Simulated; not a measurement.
# KCl, response to strain

The reference is KCl in the rock salt structure (space group Fm-3m, No. 225).

```
KCl
1.0
    0.00000     3.19072     3.19072
    3.19072     0.00000     3.19072
    3.19072     3.19072     0.00000
K Cl
1 1
Direct
  0.00000   0.00000   0.00000
  0.50000   0.50000   0.50000
```

Cartesian axes are those of the cell as printed.

Strains are applied to the cell and any free atomic positions relax; under biaxial strain the out-of-plane vector relaxes too.

All numbers come from PBE, no spin-orbit coupling.

Notes on the quantities. energy relative to the base: free energy F; pressure: mean of the normal stresses, compression positive.

```csv
change,energy relative to the base,ratio −ε⊥/ε∥,pressure
base,0 meV/atom,–,0.00 GPa
"biaxial strain −3.00 %, plane normal [001], relaxed out of plane",+8.4 meV/atom,0.37,1.01 GPa
"biaxial strain −2.50 %, plane normal [001], relaxed out of plane",+5.7 meV/atom,0.37,0.81 GPa
"biaxial strain −2.00 %, plane normal [001], relaxed out of plane",?,?,?
"biaxial strain −0.50 %, plane normal [001], relaxed out of plane",+0.2 meV/atom,–,0.14 GPa
"biaxial strain +0.50 %, plane normal [001], relaxed out of plane",+0.2 meV/atom,–,-0.13 GPa
"biaxial strain +1.00 %, plane normal [001], relaxed out of plane",+0.8 meV/atom,0.34,-0.25 GPa
"biaxial strain +2.00 %, plane normal [001], relaxed out of plane",+3.0 meV/atom,0.34,-0.46 GPa
"biaxial strain +2.50 %, plane normal [001], relaxed out of plane",+4.5 meV/atom,0.34,-0.55 GPa
"biaxial strain +3.00 %, plane normal [001], relaxed out of plane",+6.4 meV/atom,0.34,-0.64 GPa
```

Question: Complete the table.

Answer: 
- biaxial strain −2.00 %, plane normal [001], relaxed out of plane, energy relative to the base: +3.6 meV/atom
- biaxial strain −2.00 %, plane normal [001], relaxed out of plane, ratio −ε⊥/ε∥: 0.36
- biaxial strain −2.00 %, plane normal [001], relaxed out of plane, pressure: 0.62 GPa

No phonon test of stability was made.
